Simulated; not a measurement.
DFT, LDA, plane waves, its soft PAW files of 3 December, spin-polarised: Pr(SiPd)2, supercell, atoms displaced (from the phase in space group 139, mp-3278) (Si4Pd4Pr2), 10 atoms, spin-polarised from a ferromagnetic start (2 μB on Pr). That order isn't always kept: the run with Anderson mixing and no other change ends antiferromagnetic (total moment about 0, absolute 4.45 μB per cell). Basis and mesh were picked for this test and aren't claimed converged.

cell: 5.81, 5.81, 11.62 Å; 137.2, 137.2, 62.2°
distance to the nearest atom: 2.42 to 3.18 Å
task: single point
k mesh: 4×4×4
hamiltonian.xc: lda
kind of files: paw
scf.occupations.method: gaussian
scf.occupations.width: 0.05 eV
output.forces: true
magnetization.spin_polarized: true
binding of workers (--pin): off
k-point pools (--kpoint-pools): 1
memory maximum (--max-ram): 8GiB
accuracy: medium (default)
basis.precision: auto (default)
basis.xc_grid: 1 (default)
scf.eigensolver.kind: auto (default)
scf.convergence.dr2_threshold: 1e-07 (default)
scf.lower_state_search: light (default)
k-points after symmetry (for each spin): 36
bands at the start: 74
electrons: 114
plane waves at Γ: 3483
cutoff (eV): 420
FFT grid: 40×40×80
symmetry operations: 1

One run each.

All on 4 threads. Base settings, kept where nothing else is said: scf.mixing.algorithm = auto (default), scf.mixing.preconditioner = auto (default) (scf.mixing.beta, scf.mixing.ndim not set). The settings tried:
- scf.mixing.algorithm = anderson, scf.mixing.ndim = 16
- scf.mixing.algorithm = broyden, scf.mixing.beta = 0.1
- scf.mixing.algorithm = broyden, scf.mixing.beta = 0.7
- scf.mixing.preconditioner = kerker_dos
- scf.mixing.preconditioner = kerker
- scf.mixing.preconditioner = none
- scf.mixing.algorithm = broyden, scf.mixing.beta = 1
- scf.mixing.algorithm = broyden, scf.mixing.preconditioner = kerker
- scf.mixing.preconditioner = resta
- scf.mixing.algorithm = msr1
- scf.mixing.algorithm = broyden
- scf.mixing.algorithm = broyden, scf.mixing.beta = 0.3
- scf.mixing.algorithm = broyden, scf.mixing.preconditioner = none
- scf.mixing.preconditioner = local_kerker
- scf.mixing.preconditioner = ldos
- the base settings
- scf.mixing.algorithm = anderson, scf.mixing.ndim = 1
- scf.mixing.algorithm = anderson, scf.mixing.ndim = 4
- scf.mixing.algorithm = anderson

Task: Which settings need the fewest SCF iterations, which the most, and do any fail to converge?

Result: Fewest SCF iterations, with those close behind: scf.mixing.preconditioner = ldos (36); scf.mixing.algorithm = broyden, scf.mixing.beta = 0.7 (38). Most among those that reach the base run's result: scf.mixing.algorithm = anderson, scf.mixing.ndim = 1 (97). All converged. In the base run the program took: scf.mixing.algorithm MSR1, scf.eigensolver.kind band_cg, --slots 4.

```
setting                                                             SCF iterations  applications of H to a band                               end
------------------------------------------------------------------  --------------  ---------------------------  --------------------------------
scf.mixing.preconditioner = ldos                                                36                       397895                         converged
scf.mixing.algorithm = broyden, scf.mixing.beta = 0.7                           38                       439429  converged, no check of stability
the base settings                                                               41                       427147                         converged
scf.mixing.algorithm = msr1                                                     41                       427147                         converged
scf.mixing.preconditioner = kerker                                              41                       427147                         converged
scf.mixing.algorithm = anderson, scf.mixing.ndim = 4                            41                       428908  converged, no check of stability
scf.mixing.algorithm = broyden                                                  43                       434226  converged, no check of stability
scf.mixing.algorithm = anderson                                                 43                       434187  converged, no check of stability
scf.mixing.preconditioner = local_kerker                                        43                       466521                         converged
scf.mixing.algorithm = broyden, scf.mixing.preconditioner = kerker              43                       434226  converged, no check of stability
scf.mixing.algorithm = broyden, scf.mixing.beta = 0.3                           43                       434226  converged, no check of stability
scf.mixing.algorithm = anderson, scf.mixing.ndim = 16                           43                       434289  converged, no check of stability
scf.mixing.algorithm = broyden, scf.mixing.beta = 1                             44                       498102  converged, no check of stability
scf.mixing.preconditioner = kerker_dos                                          46                       480681                         converged
scf.mixing.preconditioner = none                                                56                       650844                         converged
scf.mixing.preconditioner = resta                                               56                       650844                         converged
scf.mixing.algorithm = broyden, scf.mixing.preconditioner = none                59                       625892  converged, no check of stability
scf.mixing.algorithm = broyden, scf.mixing.beta = 0.1                           61                       542873  converged, no check of stability
scf.mixing.algorithm = anderson, scf.mixing.ndim = 1                            97                       665311  converged, no check of stability
```

7 planned settings were not run, for want of time.

Keys are those of the program.
